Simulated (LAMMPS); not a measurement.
LAMMPS input (classical MD, pair style sw, file Si.sw):

```
units metal
atom_style atomic
atom_modify map array
boundary p p p
read_data cell.data
pair_style sw
pair_coeff * * Si.sw Si
mass 1 28.0850
neighbor 1.5 bin
neigh_modify every 1 delay 0 check yes one 6000 page 200000
timestep 0.001
compute xu all property/atom xu yu zu
thermo_style custom step temp pe etotal enthalpy press vol lx ly lz
thermo_modify norm no flush no
thermo 1000
fix br all box/relax x 0 y 0 vmax 0.001
min_style cg
minimize 0 1e-05 5000 25000
unfix br
velocity all create 1012.2 1530856 dist gaussian mom yes rot yes
fix mom all momentum 100 linear 1 1 1
fix md0 all npt temp 506.1 506.1 0.1 x 0 0 1.0 y 0 0 1.0
run 10000
unfix md0
fix md0 all npt temp 506.1 506.1 0.1 x 0 0 1.0 y 0 0 1.0
run 10000
unfix md0
fix md0 all npt temp 556.71 556.71 0.1 x 0 0 1.0 y 0 0 1.0
run 10000
unfix md0
fix md0 all npt temp 556.71 556.71 0.1 x 0 0 1.0 y 0 0 1.0
run 10000
unfix md0
fix md0 all npt temp 607.32 607.32 0.1 x 0 0 1.0 y 0 0 1.0
run 10000
unfix md0
fix md0 all npt temp 607.32 607.32 0.1 x 0 0 1.0 y 0 0 1.0
run 10000
unfix md0
fix md0 all npt temp 657.93 657.93 0.1 x 0 0 1.0 y 0 0 1.0
run 10000
unfix md0
fix md0 all npt temp 657.93 657.93 0.1 x 0 0 1.0 y 0 0 1.0
run 10000
unfix md0
fix md0 all npt temp 708.54 708.54 0.1 x 0 0 1.0 y 0 0 1.0
run 10000
unfix md0
fix md0 all npt temp 708.54 708.54 0.1 x 0 0 1.0 y 0 0 1.0
run 10000
unfix md0
fix md0 all npt temp 759.15 759.15 0.1 x 0 0 1.0 y 0 0 1.0
run 10000
unfix md0
fix md0 all npt temp 759.15 759.15 0.1 x 0 0 1.0 y 0 0 1.0
run 10000
unfix md0
fix md0 all npt temp 809.76 809.76 0.1 x 0 0 1.0 y 0 0 1.0
run 10000
unfix md0
fix md0 all npt temp 809.76 809.76 0.1 x 0 0 1.0 y 0 0 1.0
run 10000
unfix md0
fix md0 all npt temp 860.37 860.37 0.1 x 0 0 1.0 y 0 0 1.0
run 10000
unfix md0
fix md0 all npt temp 860.37 860.37 0.1 x 0 0 1.0 y 0 0 1.0
run 10000
unfix md0
fix md0 all npt temp 910.98 910.98 0.1 x 0 0 1.0 y 0 0 1.0
run 10000
unfix md0
fix md0 all npt temp 910.98 910.98 0.1 x 0 0 1.0 y 0 0 1.0
run 10000
unfix md0
fix md0 all npt temp 961.59 961.59 0.1 x 0 0 1.0 y 0 0 1.0
run 10000
unfix md0
fix md0 all npt temp 961.59 961.59 0.1 x 0 0 1.0 y 0 0 1.0
run 10000
unfix md0
fix md0 all npt temp 1012.2 1012.2 0.1 x 0 0 1.0 y 0 0 1.0
run 10000
unfix md0
fix md0 all npt temp 1012.2 1012.2 0.1 x 0 0 1.0 y 0 0 1.0
run 10000
unfix md0
fix md0 all npt temp 1062.81 1062.81 0.1 x 0 0 1.0 y 0 0 1.0
run 10000
unfix md0
fix md0 all npt temp 1062.81 1062.81 0.1 x 0 0 1.0 y 0 0 1.0
run 10000
unfix md0
fix md0 all npt temp 1113.42 1113.42 0.1 x 0 0 1.0 y 0 0 1.0
run 10000
unfix md0
fix md0 all npt temp 1113.42 1113.42 0.1 x 0 0 1.0 y 0 0 1.0
run 10000
unfix md0
fix md0 all npt temp 1164.03 1164.03 0.1 x 0 0 1.0 y 0 0 1.0
run 10000
unfix md0
fix md0 all npt temp 1164.03 1164.03 0.1 x 0 0 1.0 y 0 0 1.0
run 10000
unfix md0
fix md0 all npt temp 1214.64 1214.64 0.1 x 0 0 1.0 y 0 0 1.0
run 10000
unfix md0
fix md0 all npt temp 1214.64 1214.64 0.1 x 0 0 1.0 y 0 0 1.0
run 10000
unfix md0
fix md0 all npt temp 1265.25 1265.25 0.1 x 0 0 1.0 y 0 0 1.0
run 10000
unfix md0
fix md0 all npt temp 1265.25 1265.25 0.1 x 0 0 1.0 y 0 0 1.0
run 10000
unfix md0
fix md0 all npt temp 1315.86 1315.86 0.1 x 0 0 1.0 y 0 0 1.0
run 10000
unfix md0
fix md0 all npt temp 1315.86 1315.86 0.1 x 0 0 1.0 y 0 0 1.0
run 10000
unfix md0
fix md0 all npt temp 1366.47 1366.47 0.1 x 0 0 1.0 y 0 0 1.0
run 10000
unfix md0
fix md0 all npt temp 1366.47 1366.47 0.1 x 0 0 1.0 y 0 0 1.0
run 10000
unfix md0
fix md0 all npt temp 1417.08 1417.08 0.1 x 0 0 1.0 y 0 0 1.0
run 10000
unfix md0
fix md0 all npt temp 1417.08 1417.08 0.1 x 0 0 1.0 y 0 0 1.0
run 10000
unfix md0
fix md0 all npt temp 1467.69 1467.69 0.1 x 0 0 1.0 y 0 0 1.0
run 10000
unfix md0
fix md0 all npt temp 1467.69 1467.69 0.1 x 0 0 1.0 y 0 0 1.0
run 10000
unfix md0
fix md0 all npt temp 1518.3 1518.3 0.1 x 0 0 1.0 y 0 0 1.0
run 10000
unfix md0
fix md0 all npt temp 1518.3 1518.3 0.1 x 0 0 1.0 y 0 0 1.0
run 10000
unfix md0
fix md0 all npt temp 1568.91 1568.91 0.1 x 0 0 1.0 y 0 0 1.0
run 10000
unfix md0
fix md0 all npt temp 1568.91 1568.91 0.1 x 0 0 1.0 y 0 0 1.0
run 10000
unfix md0
fix md0 all npt temp 1619.52 1619.52 0.1 x 0 0 1.0 y 0 0 1.0
run 10000
unfix md0
fix md0 all npt temp 1619.52 1619.52 0.1 x 0 0 1.0 y 0 0 1.0
run 10000
unfix md0
fix md0 all npt temp 1670.13 1670.13 0.1 x 0 0 1.0 y 0 0 1.0
run 10000
unfix md0
fix md0 all npt temp 1670.13 1670.13 0.1 x 0 0 1.0 y 0 0 1.0
run 10000
unfix md0
fix md0 all npt temp 1720.74 1720.74 0.1 x 0 0 1.0 y 0 0 1.0
run 10000
unfix md0
fix md0 all npt temp 1720.74 1720.74 0.1 x 0 0 1.0 y 0 0 1.0
run 10000
unfix md0
fix md0 all npt temp 1771.35 1771.35 0.1 x 0 0 1.0 y 0 0 1.0
run 10000
unfix md0
fix md0 all npt temp 1771.35 1771.35 0.1 x 0 0 1.0 y 0 0 1.0
run 10000
unfix md0
fix md0 all nvt temp 1821.96 1821.96 0.1
run 10000
unfix md0
fix md0 all nvt temp 1821.96 1821.96 0.1
run 10000
unfix md0
fix md0 all nvt temp 1872.57 1872.57 0.1
run 10000
unfix md0
fix md0 all nvt temp 1872.57 1872.57 0.1
run 10000
unfix md0
fix md0 all nvt temp 1923.18 1923.18 0.1
run 10000
unfix md0
fix md0 all nvt temp 1923.18 1923.18 0.1
run 10000
unfix md0
fix md0 all nvt temp 1973.79 1973.79 0.1
run 10000
unfix md0
fix md0 all nvt temp 1973.79 1973.79 0.1
run 10000
unfix md0
fix md0 all nvt temp 2024.4 2024.4 0.1
run 10000
unfix md0
fix md0 all nvt temp 2024.4 2024.4 0.1
run 10000
unfix md0
```

The data file holds a free film of Si (diamond structure), 20 Å thick, normal along the third conventional axis, 1080 atoms, cut with unreconstructed (001) surfaces that stay undimerised in the minimisation at 0 K and rebond once heated, heated at 3e+12 K/s.

End of the log (thermodynamic rows thinned):

```
# run of 10000 steps: all nvt temp 2024.4 2024.4 0.1
   Step         temp           pe       etotal        press          vol           lx           ly           lz
 600145      2026.24     -3883.25     -3600.65     -2845.96      62174.6        32.27      32.6513      59.0083
 600545      1951.32     -3883.42     -3611.26     -1788.25      62174.6        32.27      32.6513      59.0083
 600945      1973.44     -3869.44      -3594.2     -3463.13      62174.6        32.27      32.6513      59.0083
 601345      2066.71     -3876.87     -3588.62      899.972      62174.6        32.27      32.6513      59.0083
 601745      2087.93     -3891.11     -3599.91     -775.497      62174.6        32.27      32.6513      59.0083
 602145      2090.68     -3894.97     -3603.38     -3629.75      62174.6        32.27      32.6513      59.0083
 602545      2092.51     -3863.99     -3572.14     -3718.91      62174.6        32.27      32.6513      59.0083
 602945      1931.43     -3879.66     -3610.29     -4146.12      62174.6        32.27      32.6513      59.0083
 603345      2002.57     -3872.46     -3593.15      -5371.1      62174.6        32.27      32.6513      59.0083
 603745      2126.89     -3869.52     -3572.88       969.48      62174.6        32.27      32.6513      59.0083
 604145      1956.92     -3860.24     -3587.31     -1926.93      62174.6        32.27      32.6513      59.0083
 604545      1991.16     -3880.15     -3602.44     -2002.55      62174.6        32.27      32.6513      59.0083
 604945      1867.72     -3875.08     -3614.58       956.77      62174.6        32.27      32.6513      59.0083
 605345      2033.83     -3871.91     -3588.25     -3814.23      62174.6        32.27      32.6513      59.0083
 605745      2035.65     -3875.06     -3591.14     -1409.84      62174.6        32.27      32.6513      59.0083
 606145      1903.77     -3882.84     -3617.32     -3520.38      62174.6        32.27      32.6513      59.0083
 606545      2092.56     -3880.95     -3589.09     -2511.67      62174.6        32.27      32.6513      59.0083
 606945      1980.51     -3882.67     -3606.44     -1514.35      62174.6        32.27      32.6513      59.0083
 607345      2018.17        -3865     -3583.53     -207.632      62174.6        32.27      32.6513      59.0083
 607745      2039.29     -3876.06     -3591.63      63.9819      62174.6        32.27      32.6513      59.0083
 608145       1984.4     -3887.97      -3611.2     -2436.71      62174.6        32.27      32.6513      59.0083
 608545      2052.06     -3882.41      -3596.2     -3032.12      62174.6        32.27      32.6513      59.0083
 608945      2047.59     -3888.41     -3602.82     -3863.93      62174.6        32.27      32.6513      59.0083
 609345      1964.57      -3876.1     -3602.09     -5270.65      62174.6        32.27      32.6513      59.0083
 609745      1974.69     -3881.54     -3606.13     -3940.73      62174.6        32.27      32.6513      59.0083
# run of 10000 steps: all nvt temp 2024.4 2024.4 0.1
   Step         temp           pe       etotal        press          vol           lx           ly           lz
 610145      2085.83     -3877.62      -3586.7      -2096.2      62174.6        32.27      32.6513      59.0083
 610545      2003.47     -3874.35     -3594.93     -287.816      62174.6        32.27      32.6513      59.0083
 610945      1935.51     -3877.52     -3607.57     -2271.91      62174.6        32.27      32.6513      59.0083
 611345      2108.53     -3874.13     -3580.05     -2086.32      62174.6        32.27      32.6513      59.0083
 611745       2049.1      -3862.6     -3576.81      185.308      62174.6        32.27      32.6513      59.0083
 612145      1992.74     -3890.18     -3612.25      10.7679      62174.6        32.27      32.6513      59.0083
 612545      1993.96     -3879.02     -3600.92     -4671.05      62174.6        32.27      32.6513      59.0083
 612945      1963.98     -3862.98     -3589.06     -2103.49      62174.6        32.27      32.6513      59.0083
 613345      2050.64     -3885.16     -3599.15      290.015      62174.6        32.27      32.6513      59.0083
 613745      2011.74     -3866.93     -3586.35     -789.674      62174.6        32.27      32.6513      59.0083
 614145      2097.91     -3883.67     -3591.07     -1874.05      62174.6        32.27      32.6513      59.0083
 614545      2132.93     -3888.96     -3591.48      911.525      62174.6        32.27      32.6513      59.0083
 614945      2068.97     -3878.82     -3590.26     -434.356      62174.6        32.27      32.6513      59.0083
 615345      1992.84     -3891.44     -3613.49     -1047.82      62174.6        32.27      32.6513      59.0083
 615745      2086.35     -3881.85     -3590.86      104.361      62174.6        32.27      32.6513      59.0083
 616145      2063.46     -3869.74     -3581.95     -2268.18      62174.6        32.27      32.6513      59.0083
 616545       2023.9      -3876.8     -3594.53     -2510.07      62174.6        32.27      32.6513      59.0083
 616945      2030.04     -3878.92     -3595.79     -862.038      62174.6        32.27      32.6513      59.0083
 617345      2056.37     -3866.85     -3580.04      798.264      62174.6        32.27      32.6513      59.0083
 617745      2076.67     -3861.43      -3571.8     -2845.63      62174.6        32.27      32.6513      59.0083
 618145       1955.5     -3864.85     -3592.11      1600.36      62174.6        32.27      32.6513      59.0083
 618545      2082.51     -3880.82     -3590.37     -2558.39      62174.6        32.27      32.6513      59.0083
 618945      1995.35     -3889.33     -3611.03     -1701.83      62174.6        32.27      32.6513      59.0083
 619345      2113.91     -3889.76     -3594.93     -1814.99      62174.6        32.27      32.6513      59.0083
 619745      1974.32     -3875.31     -3599.95     -5756.16      62174.6        32.27      32.6513      59.0083
```

```json
{
 "melting_temperature_on_heating": "about 1900 K (steps of 51 K)",
 "largest_step_of_potential_energy_beyond_the_harmonic_rise": "0.16 eV/atom",
 "first temperature step at which 5 % of the atoms have moved over 2 Å": "1822 K",
 "energy of the unreconstructed film above the bulk crystal at 0 K": "0.289 eV/atom"
}
```
